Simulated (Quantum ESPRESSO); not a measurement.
A short convergence ladder for CdTe (R3m, 2 atoms in the cell)

```
CdTe
1.0
    2.29790    -1.32669     3.75245
    0.00000     2.65339     3.75245
   -2.29790    -1.32669     3.75245
Cd Te
1 1
Direct
  0.00444   0.00444   0.00444
  0.25000   0.25000   0.25000
```

Base method: PBE, SSSP 1.1.2 efficiency (PBE) pseudopotentials (plane waves; Quantum ESPRESSO).

Base settings: ecutwfc = 45 Ry; ecutrho = 360 Ry; occupations = smearing; smearing = fd; degauss = 0.0036749 Ry; potentials = {Cd: Cd.pbe-dn-rrkjus_psl.0.3.1.UPF, Te: Te_pbe_v1.uspp.F.UPF}; K_POINTS = automatic 3 3 3 0 0 0; conv_thr = 1e-09 Ry; mixing_beta = 0.3.

**The width of Fermi-Dirac smearing**

The mesh stays at the base's, so the ladder's end is converged at best in this setting alone.

Only quantities that move along the ladder and can be compared are tabulated.

```tsv
degauss	free energy less the last step's (meV/atom)	pressure (GPa)	largest difference of a force vector from the last step's (eV/Å)
0.073499 Ry	-513.83	5.25	0.024
0.036749 Ry	-70.68	3.43	0.007
0.0147 Ry	-4.55	2.82	0.001
0.0073499 Ry	-0.38	2.69	0.000
0.00147 Ry	0.00	2.66	0.000
```

Widest degauss that holds the forces within 0.005 eV/Å of the last step, with all finer ones: 0.0147 Ry; the step before is off by 0.007 eV/Å.

Widest degauss that holds the free energy within 2 meV/atom of the last step, with all finer ones: 0.0073499 Ry; the step before is off by 4.6 meV/atom.

Widest degauss that holds the pressure within 0.05 GPa of the last step, with all finer ones: 0.0073499 Ry; the step before is off by 0.15 GPa.

On the base run: the starting cell has typed, rounded lattice constants, without a prior relaxation at this level. Its lattice was rescaled by up to half a per cent. One atom was moved a little off its site on purpose.
